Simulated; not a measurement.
Data:

```yaml
crystal:
  lattice:
    - [3.27908, 0.00000, 0.00000]
    - [-1.63954, 2.83977, 0.00000]
    - [0.00000, 0.00000, 7.00493]
  atoms:
    - { symbol: Se, position: [0.66667, 0.33333, 0.25943] }
    - { symbol: W, position: [0.33333, 0.66667, 0.50000] }
    - { symbol: Se, position: [0.66667, 0.33333, 0.74057] }
```

This is a hypothetical stacking of WSe2, with one layer a cell and each layer straight above the last, not the 2H crystal. No spin polarisation.

Level of theory: PBE-D3(BJ)/PAW, scalar-relativistic without spin-orbit coupling. Γ-centred 12×12×5 mesh, Fermi–Dirac width 0.05 eV.

Task: What is the computed band gap?

Result: 1.24 eV.

Task: What is the computed gap character (in this cell's own zone, which can be folded)?

Result: Indirect, A → K–Γ (47 % along).

With W present, leaving out spin-orbit coupling can shift gaps and masses markedly. The valence maximum at A lies only 0.006 eV above the level at H, so spin-orbit coupling, which splits the level at H, can move the maximum there. Relaxations can't break the symmetry they start with, and stability was not tested.
